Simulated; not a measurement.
The parent structure is CdSe in the zinc blende structure (space group F-43m, No. 216; a = 6.133 Å). Axes: x, y, z lie along the cube axes.

Structures relaxed with Kohn–Sham DFT with the r2SCAN functional, run with PAW and 500 eV plane waves, no SOC.

Base:

Simulated powder pattern, Mo Kα, λ = 0.71073 Å (kinematic, ideal powder, no thermal factors, no anomalous dispersion; the 14 strongest lines at most, above 2 %, up to 2θ = 40°):

```csv
2θ (°),I/Imax (%),hkl
11.52,100,(111)
13.31,3.3,(200)
18.86,81,(220)
22.16,53,(311)
26.80,15,(400)
29.26,23,(331)
32.98,30,(422)
35.04,17,(511)
38.27,9.1,(440)
```

One thing is altered: the cell is compressed by 3.00 % along z with no lateral relaxation; the atoms relax in the strained cell.

After the change:

Simulated powder pattern, Mo Kα, λ = 0.71073 Å (kinematic, ideal powder, no thermal factors, no anomalous dispersion; the 14 strongest lines at most, above 2 %, up to 2θ = 40°):

```tsv
2θ (°)	I/Imax (%)	hkl
11.64	100	(111)
18.86	28	(202)
19.16	53	(220)
22.22	36	(311)
22.73	17	(131)
26.80	10.0	(400)
27.65	4.5	(040)
29.31	7.8	(313)
29.70	15	(331)
33.16	20	(422)
33.68	9.6	(242)
35.09	8.6	(511)
35.42	4.2	(333)
38.89	5.9	(440)
```

The indices refer to the base's conventional cell. After the change they are written in the order x, z, y, so the middle index belongs to the compressed z axis; one index is shown for lines that coincide. The space group is now I-4m2 (No. 119).

No phonon test of stability was made.
